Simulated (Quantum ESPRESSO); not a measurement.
# Sensitivity of a calculation on a sheet of ZrS2 (3 atoms in the cell) to its settings

```xyz
3
Lattice="3.6834 0.0000 0.0000 -1.8417 3.1899 0.0000 0.0000 0.0000 16.9473" Properties=species:S:1:pos:R:3 pbc="T T T"
Zr     0.0000     0.0000     8.4737
S      0.0000     2.1266     9.9473
S      1.8417     1.0633     7.0000
```

Base run A: PBE, PseudoDojo standard norm-conserving (PBE) pseudopotentials (Quantum ESPRESSO), self-consistent single point.

Its settings: ecutwfc = 70 Ry; occupations = smearing; smearing = cold; degauss = 0.0036749 Ry; potentials = {Zr: Zr.upf, S: S.upf}; K_POINTS = automatic 8 8 1 0 0 0; conv_thr = 1e-11 Ry; mixing_beta = 0.4.

The starting cell was generated: these elements placed on a structure prototype, without a prior relaxation; it need not be a known phase or ordering of this composition. Its lattice was rescaled in the plane by a random factor within 2.5 % of one.

ΔF is the free energy per atom less that of run A. A dash stands where there is no value to compare (another energy zero or no entropy term, no result, no spin, no clean gap, or a mesh too coarse for one). Absolute energies have different zeros for different potentials, functionals, Hubbard and dispersion terms and are not compared across them.

Runs:
- B: nosym: default → true
- C: HUBBARD: default → ortho-atomic; U Zr-4d 8 eV [PBE+U]
- D: vacuum of 8 angstrom (first run: 14 Å); tstress: true → default; tefield: default → true; dipfield: default → true; edir: default → 3; emaxpos: default → 0.97; eopreg: default → 0.05; and 1 further keys
- E: conv_thr: 1e-11 Ry → 7.3e-07 Ry
- F: K_POINTS: automatic 8 8 1 0 0 0 → automatic 7 7 1 1 1 0
- G: vacuum of 28 angstrom (first run: 14 Å)
- H: 1 x 2 x 1 supercell, mesh divided to match; K_POINTS: automatic 8 8 1 0 0 0 → automatic 8 4 1 0 0 0
- I: occupations: smearing → tetrahedra_opt; smearing: cold → default; degauss: 0.0036749 Ry → default
- J: mixing_beta: 0.4 → 0.2; mixing_mode: default → TF
- K: diagonalization: default → rmm-paro

```
run  ΔF (meV/atom)  largest force (eV/Å)  gap on the mesh (eV)  k-points  valence electrons
---  -------------  --------------------  --------------------  --------  -----------------
A             0.00                 0.260                 1.114        10                 24
B             0.00                 0.260                 1.114        34                 24
C                –                 0.289                 2.874        10                 24
D             0.16                 0.261                 1.114        34                 24
E             0.00                 0.259                 1.115        10                 24
F            -0.95                 0.257                 1.266        16                 24
G             0.00                 0.260                 1.114        10                 24
H             0.00                 0.260                 1.114        13                 48
I             0.00                 0.260                 1.114        10                 24
J             0.00                 0.260                 1.114        10                 24
K             0.00                 0.260                 1.114        10                 24
```

Run C against A: The force on the S atoms reverses, from 0.260 eV/Å towards the Zr plane to 0.289 eV/Å away from it, and the gap on the mesh goes from 1.114 to 2.874 eV.

Run F against A: The free energy is nearly the same (within 1 meV/atom), the largest force hardly changes (0.260 to 0.257 eV/Å) and the gap on the mesh goes from 1.114 to 1.266 eV. This last change comes from sampling: the shifted mesh leaves out Γ, which the mesh of run A holds.
